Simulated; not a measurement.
Take Hf in the hcp (Mg type) structure (space group P6_3/mmc, No. 194; a = 3.198 Å, c = 5.047 Å) as the base.

The other end (x = 1) is W in the hcp (Mg type) structure (space group P6_3/mmc, No. 194; a model cell, its experimental status unchecked): 16.30 Å³/atom, gap zero; this end may not be an ambient phase.

Computed with plane-wave PAW DFT at the r2SCAN level (unnamed code 500 eV), scalar-relativistic without spin-orbit coupling.

W replaces a fraction x of Hf; each row is one arrangement (x, atoms in the cell, starting space group or random), fully relaxed.

One change was made to it. Results:

| quantity | base | after |
|---|---|---|
| volume per atom | 22.35 Å³ | 19.75 Å³ |
| band gap | zero | zero |

Q: Which of these changes matches the shifts?
A) x(W) = 0.875, 8 atoms, P-6m2
B) x(W) = 0.375, 8 atoms, Pmm2
C) x(W) = 0.333, 6 atoms, P-62m

A: C, x(W) = 0.333, 6 atoms, P-62m. For comparison, the volume per atom in the other runs: x(W) = 0.875, 8 atoms, P-6m2 gives 16.82 Å³; x(W) = 0.375, 8 atoms, Pmm2 gives 19.22 Å³.

Each cell is one ordered arrangement of few atoms, which overstates ordering effects compared with a random alloy. Whether these cells are dynamically stable was not tested. All final runs are without spin polarisation. Under x(W) = 0.375, 8 atoms, Pmm2 the cell changed shape so far that it is another structure. This is not the structure that W has at room temperature and ambient pressure.
